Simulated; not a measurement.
W_S in monolayer 1H WS2 (start: the S site; 48-site cell, 3×3×1 Γ-centred sampling), charge 0. Level of theory: PBE, PAW (plane waves to 420 eV).

```yaml
total_energy_of_the_defect_cell: -204539.0705 eV
total_energy_of_the_perfect_cell: -195062.9916 eV
"μ(W) in bcc W, atoms added +1": -10384.8208 eV
"μ(S) in S8 molecule in a box, atoms added −1": -902.0501 eV
"Δμ(W), S-rich": -2.516 eV
"Δμ(S), S-rich": 0.000 eV
```

Work out the formation energy.

E_f = E(defect) − E(perfect) − Σ n μ = -9476.079 − (-9485.287) = 9.21 eV.
